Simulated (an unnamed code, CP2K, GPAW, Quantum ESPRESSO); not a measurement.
## BaSn₃Pd (I4mm, 5 atoms in the cell) computed with different codes at matched settings

Self-consistent single point.

```yaml
crystal:
  lattice:
    - [-2.41481, 2.41481, 5.51283]
    - [2.41481, -2.41481, 5.51283]
    - [2.41481, 2.41481, -5.51283]
  atoms:
    - { symbol: Ba, position: [0.99999, 0.99999, 0.00000] }
    - { symbol: Sn, position: [0.24954, 0.74954, 0.50000] }
    - { symbol: Sn, position: [0.74954, 0.24954, 0.50000] }
    - { symbol: Sn, position: [0.41256, 0.41256, 0.00000] }
    - { symbol: Pd, position: [0.65038, 0.65038, 0.00000] }
```

Shared settings, as the unnamed code writes them: kpoints.mp_grid.grid = 5 5 5; scf.occupations.method = fermi_dirac; scf.occupations.width = 0.1 eV. Potentials and cutoffs stand in the table.

| code | model | pressure (GPa) | largest force (eV/Å) | cutoff |
|---|---|---|---|---|
| CP2K | LDA (Pade form), GPW, TZVP-MOLOPT-SR-GTH basis, GTH-PADE potentials (GTH_POTENTIALS) | -0.73 | 0.223 | grid 500 Ry |
| unnamed code | LDA (PW92), PAW files made with PBE | -0.09 | 0.126 | default |
| GPAW | LDA (Perdew-Wang 92), GPAW PAW datasets LDA (gpaw-data 1.0.1) | -0.04 | 0.106 | 600 eV |
| Quantum ESPRESSO | LDA (PZ), GBRV 1.5 ultrasoft (LDA) pseudopotentials | 0.01 | 0.103 | 40 Ry |

Size of the force on each atom (eV/Å): Sizes of forces hide their directions.

| code | Ba1 | Sn2 | Sn3 | Sn4 | Pd5 |
|---|---|---|---|---|---|
| CP2K | 0.056 | 0.057 | 0.057 | 0.223 | 0.054 |
| unnamed code | 0.041 | 0.017 | 0.017 | 0.126 | 0.050 |
| GPAW | 0.033 | 0.019 | 0.019 | 0.106 | 0.035 |
| Quantum ESPRESSO | 0.035 | 0.005 | 0.005 | 0.103 | 0.058 |

On the unnamed code's run: spin polarisation is off.

The spread over the programs that give each value: pressure within 0.74 GPa; largest force within 0.120 eV/Å.

CP2K uses small atom-centred bases, whose incompleteness enters pressures, forces and empty levels differently from a plane-wave cutoff. Its tin potential also has only 4 valence electrons, with 4d in the core, where the other three programs treat tin's 4d as valence, so its deviation can't be put down to the basis alone. The unnamed code's pressure is given at a fixed set of plane waves, as the other plane-wave codes print theirs. The same LDA comes in different parametrisations, which differ slightly. In the force vectors, only CP2K (by 0.116) lies more than 0.08 eV/Å from the median of the plane-wave programs.

The starting cell comes from a database of computed structures (which also holds hypothetical and non-ambient phases and stackings), without a prior relaxation at this level. Its lattice was rescaled by a random factor within 2.5 % of one.

Keys are those of the unnamed code.
